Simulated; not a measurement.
**OH on the 1x1 (110) surface of zinc-blende GaAs (cut with top plane As + Ga), one in a 2x1 cell, started at the site 'top Ga'**

Host crystal: zinc-blende GaAs, with a band gap (PBE, scalar-relativistic without spin-orbit coupling).

Calculation: r2SCAN, at the PBE geometry (plane waves to 500 eV, PAW).

Model: 22-atom slab, 8.6 Å thick at the start under the adsorbate (thin: gaps and levels are the slab's own), 3x4x1 mesh, Fermi-Dirac 0.01 eV, dipole correction, single point; no symmetry held, on the structure that PBE left; spin-polarised, ending with about 1.0 μB a cell; orders that need a larger cell were not tried, no spin-orbit, no U, no dispersion correction. The program's check for a lower electronic state was not made. It is one chosen start, not shown to be the lowest state of the adsorbate.

```yaml
adsorption energy against H2O(g) − ½ H2(g) at the same level: 0.36 eV
change_of_the_step_from_the_bottom_to_the_top_vacuum_level_against_the_clean_slab: -0.044 eV
height of the binding atom over the mean of the host atoms within 0.3 Å of the top one: 1.206 Å
magnetic_moment_of_the_cell: 1.00 μB
nearest_host_atoms_of_the_binding_atom: Ga at 1.84 Å, As at 3.39 Å, As at 3.57 Å
note: in the relaxation the adsorbate left its starting site by 1.6 Å
```

A negative adsorption energy means that the adsorbate is more stable on the surface than in its reference.
